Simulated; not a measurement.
# PBE against PBEsol: InN, isotropic strain +0.52 %

The reference is InN in the wurtzite structure (space group P6_3mc, No. 186; a = 3.581 Å, c = 5.788 Å).

(Cell as relaxed with PBE.)

Levels (PAW): PBE (420 eV, no spin-orbit coupling); PBEsol (420 eV, no SOC).

Each level relaxes its own structure.

```csv
base,PBE,PBEsol
volume per atom,16.06 Å³,15.48 Å³
lattice parameter a,3.581 Å,3.537 Å
band gap,zero,zero
```

Now apply this change: the cell is scaled by 1.0052 in all directions; the atoms relax in the strained cell.

```tsv
quantity	PBE	PBEsol
energy relative to the base (free energy F)	+1.4 meV/atom	+1.6 meV/atom
pressure (mean of the normal stresses, compression positive)	-1.8 GPa	-2.0 GPa
band gap	zero	zero
```

PBE's pressure lies 0.2 GPa above PBEsol's; the two agree on the band gap. Neither level is exact; PBEsol is the comparison here, not a measurement.

A case with no gap was solved on a k-mesh chosen for an insulator, which is coarse for it. Whether these cells are dynamically stable was not tested. The final runs are not spin-polarised. A zero or small gap of InN can be the functional's error rather than a property of the material.
